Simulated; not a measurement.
Start of a relaxation of InS on InS on InS on InS (facing atoms over hollows or bridges; InS a predicted or substrate-bound sheet, here free):

```xyz
16
Lattice="3.8734 0.0000 0.0000 -1.9367 3.3545 0.0000 0.0000 0.0000 48.1000" Properties=species:S:1:pos:R:3 pbc="T T T"
S      1.9367     1.1182     9.0000
In     0.0000     2.2363    10.1900
In     0.0000     2.2363    13.0100
S      1.9367     1.1182    14.2000
S      0.0000     0.0000    17.3000
In     0.0000     2.2363    18.4900
In     0.0000     2.2363    21.3100
S      0.0000     0.0000    22.5000
S      1.9367     1.1182    25.6000
In     0.0000     2.2363    26.7900
In     0.0000     2.2363    29.6100
S      1.9367     1.1182    30.8000
S      0.0000     0.0000    33.9000
In     0.0000     2.2363    35.0900
In     0.0000     2.2363    37.9100
S      0.0000     0.0000    39.1000
```

These are PBE+D3(BJ) (plane waves to 420 eV, PAW) values and carry that method's errors. Spin–orbit coupling is left out. Its k-point mesh 9×9×1, Fermi–Dirac width 0.01 eV. A dipole correction is on.

Held fixed: the whole cell; free forces relaxed under 0.012 eV/Å.

### Question
What does it relax into, and how much energy is released?

### Answer
The energy falls by 0.036 eV, and the end has space group P-3m1, which the start had and the run cannot lower; the largest move of an atom within the cell is 0.439 Å (In15).

```xyz
16
Lattice="3.8734 0.0000 0.0000 -1.9367 3.3545 0.0000 0.0000 0.0000 48.1000" Properties=species:S:1:pos:R:3 pbc="T T T"
S      1.9367     1.1182     9.4345
In     0.0000     2.2363    10.6292
In     0.0000     2.2363    13.4270
S      1.9367     1.1182    14.6161
S      0.0000     0.0000    17.4605
In     0.0000     2.2363    18.6482
In     0.0000     2.2363    21.4448
S      0.0000     0.0000    22.6315
S      1.9367     1.1182    25.4685
In     0.0000     2.2363    26.6552
In     0.0000     2.2363    29.4518
S      1.9367     1.1182    30.6395
S      0.0000     0.0000    33.4839
In     0.0000     2.2363    34.6730
In     0.0000     2.2363    37.4708
S      0.0000     0.0000    38.6655
```
